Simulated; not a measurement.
Start from SrTe in the rock salt structure (space group Fm-3m, No. 225).

```xyz
2
Lattice="0.0000 3.3033 3.3033 3.3033 0.0000 3.3033 3.3033 3.3033 0.0000" Properties=species:S:1:pos:R:3 pbc="T T T"
Sr     0.0000     0.0000     0.0000
Te     3.3033     3.3033     3.3033
```

Cartesian axes are those of the cell as printed.

The values are results of PBEsol (PAW; 420 eV plane waves; no spin-orbit coupling), not measurements.

For the base:

* **Band gap**: 1.57 eV

It is then changed as follows: compressive biaxial strain of 0.50 % in the plane normal to [001], as in epitaxy on a mismatched substrate; the out-of-plane cell vector and the atoms relax.

Q: What happens to the in-plane stress?

A: The mean in-plane stress (compression positive) comes out as +0.5 GPa.

Q: What happens to the band gap?

A: The band gap decreases by 0.03 eV to 1.54 eV.

With Te present, leaving out spin-orbit coupling can change the band edges. No phonon test of stability was made.
